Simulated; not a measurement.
Base system: a 16-atom supercell of Ge in the diamond structure (space group Fd-3m, No. 227; a = 5.674 Å) at its relaxed geometry.

Level of theory: r2SCAN (plane waves to 500 eV, PAW, no spin-orbit coupling).

Base values:

| Property | Value |
|---|---|
| Pressure | 0.0 GPa |
| Mean distance from the defect site to its nearest host atoms | 2.46 Å |

Perturbation: a neutral Si on a Ge site, atoms relaxed at fixed cell, starting from a slightly rattled geometry.

Tabulated Pauling electronegativity and covalent radius: Ge 2.01, 1.20 Å; Si 1.90, 1.11 Å.

Task: What happens to the pressure, mean distance from the defect site to its nearest host atoms and largest displacement of a host atom from its site in the perfect cell?

Result: The pressure goes from zero to -0.7 GPa; the mean distance from the defect site to its nearest host atoms shrinks by 0.03 Å to 2.43 Å; the largest displacement of a host atom from its site in the perfect cell is 0.03 Å.

In so small a cell the defect repeats every few ångströms: this is an ordered compound, not a dilute defect. The defect cell was run spin-polarised and ends with 0.0 μB, as expected for Si, which has as many valence electrons as Ge.

The program is a code for electronic structure.
